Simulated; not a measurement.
Start of a relaxation of BeSe/ZnS zinc blende (001) superlattice Be6Zn6S5Se7 on ZnS, with like interfaces:

```
CELL_PARAMETERS angstrom
      3.84930     0.00000     0.00000
      0.00000     3.84930     0.00000
      0.00000     0.00000    31.17010
ATOMIC_POSITIONS crystal
  Be 0.00000 0.00000 0.03998
  Se 0.50000 0.00000 0.07996
  Be 0.50000 0.50000 0.11994
  Se 0.00000 0.50000 0.15993
  Be 0.00000 0.00000 0.19991
  Se 0.50000 0.00000 0.23989
  Be 0.50000 0.50000 0.27987
  Se 0.00000 0.50000 0.31985
  Be 0.00000 0.00000 0.35983
  Se 0.50000 0.00000 0.39981
  Be 0.50000 0.50000 0.43980
  Se 0.00000 0.50000 0.47978
  Zn 0.00000 0.00000 0.52160
  S  0.50000 0.00000 0.56526
  Zn 0.50000 0.50000 0.60891
  S  0.00000 0.50000 0.65257
  Zn 0.00000 0.00000 0.69623
  S  0.50000 0.00000 0.73989
  Zn 0.50000 0.50000 0.78355
  S  0.00000 0.50000 0.82721
  Zn 0.00000 0.00000 0.87086
  S  0.50000 0.00000 0.91452
  Zn 0.50000 0.50000 0.95818
  Se 0.00000 0.50000 0.00000
```

Computed with PBE (plane waves to 420 eV, PAW). Spin–orbit coupling is left out. Its k-point mesh 6×6×1, Fermi–Dirac width 0.01 eV.

Held fixed: cell quantities a, b, angles; free forces relaxed under 0.02 eV/Å.

Task: What does it relax into, and how much energy is released?

Result: The energy falls by 0.294 eV, and the end has space group P-4m2, which the start had and the run cannot lower.

```
CELL_PARAMETERS angstrom
      3.84930     0.00000     0.00000
      0.00000     3.84930     0.00000
      0.00000     0.00000    31.51452
ATOMIC_POSITIONS crystal
  Be 0.00000 0.00000 0.04292
  Se 0.50000 0.00000 0.08242
  Be 0.50000 0.50000 0.12180
  Se 0.00000 0.50000 0.16116
  Be 0.00000 0.00000 0.20053
  Se 0.50000 0.00000 0.23989
  Be 0.50000 0.50000 0.27925
  Se 0.00000 0.50000 0.31861
  Be 0.00000 0.00000 0.35798
  Se 0.50000 0.00000 0.39736
  Be 0.50000 0.50000 0.43685
  Se 0.00000 0.50000 0.47558
  Zn 0.00000 0.00000 0.52395
  S  0.50000 0.00000 0.56712
  Zn 0.50000 0.50000 0.61036
  S  0.00000 0.50000 0.65353
  Zn 0.00000 0.00000 0.69671
  S  0.50000 0.00000 0.73989
  Zn 0.50000 0.50000 0.78307
  S  0.00000 0.50000 0.82625
  Zn 0.00000 0.00000 0.86941
  S  0.50000 0.00000 0.91266
  Zn 0.50000 0.50000 0.95583
  Se 0.00000 0.50000 0.00420
```
